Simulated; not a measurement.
```
CELL_PARAMETERS angstrom
      4.71039     0.00000     0.00000
      0.00000     6.65201     0.00000
      0.00000     0.00000    18.84700
ATOMIC_POSITIONS crystal
  Sn 0.00000 0.00116 0.00724
  Sn 0.50000 0.24830 0.99556
  Sn 0.50000 0.47335 0.12525
  Sn 0.00000 0.72411 0.12615
  Sn 0.00000 0.97904 0.25072
  Sn 0.50000 0.22947 0.25072
  Sn 0.50000 0.47335 0.37619
  Sn 0.00000 0.72411 0.37529
  Sn 0.00000 0.00116 0.49420
  Sn 0.50000 0.24830 0.50588
  Cd 0.50000 0.51412 0.62107
  Te 0.00000 0.77345 0.62701
  Cd 0.00000 0.03881 0.75072
  Te 0.50000 0.28369 0.75072
  Cd 0.50000 0.51412 0.88037
  Te 0.00000 0.77345 0.87444
```

Computed with PBE (plane waves to 420 eV, PAW). Scalar-relativistic, without spin–orbit coupling; with elements this heavy it can move edges by tenths of an eV. Its k-point mesh 7×5×2, Fermi–Dirac width 0.01 eV.

This cell holds two materials in layers. Name them, and give its gap.

A (110) superlattice of 5 layers of Sn and 3 of CdTe (Sn as grey tin, of the diamond type; CdTe of the zinc blende type), in-plane lattice that of Sn; the cell holds Sn10Cd3Te3; the substrate's cell, relaxed on its own mesh, departs from cubic by 0.1 %.
- strain of bulk CdTe held on this lattice, in plane and along the normal = +0.66 and +0.52 %, then -0.49 %
- PBE gap of the superlattice over the mesh and listed points off it = closed, bands overlapping by 0.2 eV
